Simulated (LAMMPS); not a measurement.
Film growth with the substrate temperature varied; first case: 320 Al atoms arriving one at a time, 3 ps apart with 0.2 eV each, on 1014 Å² of the (001) face of Ni (fcc) held at 350 K.

Model: classical MD, pair style eam/alloy, file NiAlH_jea.eam.alloy (LAMMPS).

```tsv
T (K)	roughness	height	below the old surface
350	0.94 Å	4.8 Å	0 of 320
690	0.93 Å	4.7 Å	0 of 320
1040	0.79 Å	4.2 Å	140 of 320
```

Caution: growth rates of MD are many orders above those of real deposition.
